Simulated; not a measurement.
## By hand: formation energy of Na4C23 (Pm-3n) from the elements

Consider the formation energy of Na4C23 (Pm-3n) from the elements. Reaction: 4 Na (bcc) + 23 C (graphite) → Na4C23 (Pm-3n). A negative value means that the right-hand side lies lower. The value is per atom of the solid.

Na4C23 (Pm-3n), 54 atoms in the cell; this is a structure built by hand that this text hasn't matched to a measured one. Conventional cell: a = b = c = 6.972 Å, α = β = γ = 90.00°.

The program with PAW potentials; structures come from PBE+D3(BJ) relaxations, nuclei static, no net charge. The program runs with its default PAW set. Other levels take these structures. The lattices are those relaxed with PBE+D3(BJ), so at other levels the solids can be strained, which adds to the spread. Larger cells are relaxed from a start prepared with the learned potential CHGNet, on a coarser mesh till forces fall under 0.03 eV/Å, which some starts already meet. The PBE runs included a D3(BJ) dispersion term, which is taken off in the PBE column; the LDA runs had none.

Total energies of the cells in eV, at zero smearing width. They compare only within one column; the weights balance every element.

```
cell            atoms  weight           PBE           LDA
--------------  -----  ------  ------------  ------------
Na4C23 (Pm-3n)     54      +1  -23391.33901  -22875.65162
Na (bcc)            1      −8   -1486.41008   -1466.60755
C (graphite)        4   −23/2   -1003.71719    -971.91362
```

PBE: (-23391.33901) − 8 × (-1486.41008) − 23/2 × (-1003.71719) = 42.689 eV; dividing by 54 atoms gives 0.79 eV/atom.

LDA: (-22875.65162) − 8 × (-1466.60755) − 23/2 × (-971.91362) = 34.215 eV; dividing by 54 atoms gives 0.63 eV/atom.

What follows from the PBE value: A formula unit of Na4C23 has 27 atoms, so it forms with 0.7905 × 27 = 21.343 eV, or 2059.3 kJ/mol at 96.485 kJ/mol per eV.
